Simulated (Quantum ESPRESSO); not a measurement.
Input and output of a relaxation of the atoms for the (001) slab of Li (cut from a parent of space group no. 229; 4 atoms in the cell) (Quantum ESPRESSO).

Method of the run: revPBE, GBRV 1.5 ultrasoft (PBE) pseudopotentials (plane waves; Quantum ESPRESSO).

Input as run:

```fortran
&CONTROL
    calculation = 'relax'
    prefix = 'li'
    outdir = './tmp/'
    pseudo_dir = './'
    forc_conv_thr = 1.2e-03
    tefield = .true.
    dipfield = .true.
/
&SYSTEM
    ibrav = 0
    nat = 4
    ntyp = 1
    ecutwfc = 40
    ecutrho = 200
    occupations = 'smearing'
    smearing = 'mp'
    degauss = 0.0099958
    input_dft = 'revpbe'
    edir = 3
    emaxpos = 0.972
    eopreg = 0.05
    eamp = 0.0
/
&ELECTRONS
    conv_thr = 1e-8
    mixing_beta = 0.4
/
&IONS
/
ATOMIC_SPECIES
Li     6.9400  li_pbe_v1.4.uspp.F.UPF
CELL_PARAMETERS {angstrom}
   3.439310000     0.000000000     0.000000000
   0.000000000     3.439310000     0.000000000
   0.000000000     0.000000000    19.159000000
ATOMIC_POSITIONS {crystal}
Li    0.010622000    0.012060000    0.455670000
Li    0.504006000    0.503948000    0.366223000
Li   -0.003301000   -0.001749000    0.637567000
Li    0.488673000    0.485739000    0.540540000
K_POINTS {automatic}
10 10 1  0 0 0
```

The program printed (abridged):

```
     Self-consistent Calculation

     iteration #  1     ecut=    40.00 Ry     beta= 0.40

     negative rho (up, down):  9.642E-06 0.000E+00

     Adding external electric field

     Computed dipole along edir(3) :
        Dipole                0.0638 Ry au,          0.1621 Debye
        Dipole field          0.0005 Ry au,

        Potential amp.       -0.0360 Ry
        Total length         34.3950 bohr

     total energy              =     -58.11059824 Ry
     estimated scf accuracy    <       0.68468190 Ry

     iteration #  2     ecut=    40.00 Ry     beta= 0.40

     negative rho (up, down):  1.149E-06 0.000E+00

   [... lines left out ...]
        Dipole field          0.0000 Ry au,

        Potential amp.       -0.0012 Ry
        Total length         34.3950 bohr

     total energy              =     -58.01140676 Ry
     estimated scf accuracy    <       0.00000008 Ry

     iteration # 13     ecut=    40.00 Ry     beta= 0.40

     negative rho (up, down):  6.344E-07 0.000E+00

     Adding external electric field

     Computed dipole along edir(3) :
        Dipole                0.0016 Ry au,          0.0040 Debye
        Dipole field          0.0000 Ry au,

        Potential amp.       -0.0009 Ry
        Total length         34.3950 bohr
     End of self-consistent calculation

     the Fermi energy is    -1.3911 ev

!    total energy              =     -58.01140676 Ry
     estimated scf accuracy    <          6.5E-09 Ry
     smearing contrib. (-TS)   =       0.00043226 Ry
     internal energy E=F+TS    =     -58.01183902 Ry

     electric field correction =       0.00000002 Ry

     convergence has been achieved in  13 iterations

     Forces acting on atoms (cartesian axes, Ry/au):

     atom    1 type  1   force =    -0.00308908   -0.00370830    0.00117454
     atom    2 type  1   force =     0.00074053    0.00090727   -0.00373792
     atom    3 type  1   force =    -0.00068631   -0.00103804    0.00002176
     atom    4 type  1   force =     0.00303486    0.00383906    0.00254162

     Total force =     0.008484     Total SCF correction =     0.000114

   [... lines left out ...]
     the Fermi energy is    -1.3770 ev
!    total energy              =     -58.01233418 Ry
     Total force =     0.002278     Total SCF correction =     0.000009
     bfgs converged in  12 scf cycles and  11 bfgs steps
     Final energy             =     -58.0123341784 Ry
   [... lines left out ...]

     File ./tmp/li.bfgs deleted, as requested
Begin final coordinates

ATOMIC_POSITIONS (crystal)
Li              -0.0007194862       -0.0013991643        0.4566410298
Li               0.5055601475        0.5059084013        0.3625916517
Li              -0.0051313330       -0.0051082045        0.6378564957
Li               0.5002906718        0.5005969675        0.5429108228
End final coordinates

   JOB DONE.
```

The run converged.  The full log also holds: “WARNING: bfgs curvature condition failed, Theta= 0.838”. The full log also holds: “WARNING: bfgs curvature condition failed, Theta= 0.997”.

Summary of the result:
* **Free energy E − TS**: -789.2980 eV
* **Fermi level (on the code's own zero)**: -1.38 eV
* **Largest force (vector length)**: 0.035 eV/Å
* **Relaxation steps**: 11

The starting cell comes from a database of computed structures (which also holds hypothetical and non-ambient phases and stackings), without a prior relaxation at this level. The slab is cut from that crystal, and its faces start unrelaxed. Its atoms were displaced at random. For this run, on top of that: atoms moved at random.

Cost on one core of a shared machine: roughly 11 min.
